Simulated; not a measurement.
## Relaxation of cell and atoms of AlN (P6_3mc, 12 atoms in the cell) at several settings

```
AlN
1.0
    3.08019     0.00000     0.00000
   -1.54010     2.66753     0.00000
    0.00000     0.00000    15.11439
Al N
6 6
Cartesian
  0.00000   0.00000   0.00000
  0.00000   0.00000   7.55719
  1.54010   0.88917  12.59406
  0.00000   1.77835   5.03687
  1.54010   0.88917   2.51655
  0.00000   1.77835  10.07374
  0.00000   0.00000  13.21904
  0.00000   0.00000   5.66185
  1.54010   0.88917  10.69872
  0.00000   1.77835   3.14153
  1.54010   0.88917   0.62725
  0.00000   1.77835   8.18444
```

Base: PBE, PAW files. Its settings: basis.ecutwfc = 420 eV; kpoints.mp_grid.grid = 12 12 3; hamiltonian.xc = pbe; hamiltonian.pseudopotentials = {kind: paw} (the program's default PAW files); scf.occupations.method = fermi_dirac; scf.occupations.width = 0.05 eV. Starting volume 10.35 Å³ per atom.

Each line gives the change from the base single point and the result:

- hamiltonian.dispersion: default → d3bj; relax: default → cell and atoms [DFT, PBE-D3BJ, plane waves, PAW files]: pressure 0.03 GPa; largest force (vector length) 0.001 eV/Å; final cell a = b = 3.096 Å, c = 15.087 Å, α = β = 90.00°, γ = 120.00°; final volume per atom 10.44 Å³; relaxation steps 5.
- hamiltonian.xc: pbe → revpbe; relax: default → cell and atoms [DFT, revPBE, plane waves, PAW files made with PBE]: pressure 0.00 GPa; final cell a = b = 3.132 Å, c = 15.267 Å, α = β = 90.00°, γ = 120.00°; final volume per atom 10.81 Å³; relaxation steps 7.

The starting cell was generated: these elements placed on a structure prototype, without a prior relaxation; it need not be a known phase or ordering of this composition. Its lattice was rescaled by a random factor within 2.5 % of one. The program's pressure includes its estimate of the finite-basis (Pulay) stress.

Left out of this page: 1 run of the series outside the window shown, repeating another row's setting, or not comparable.

Keys are those of the program.
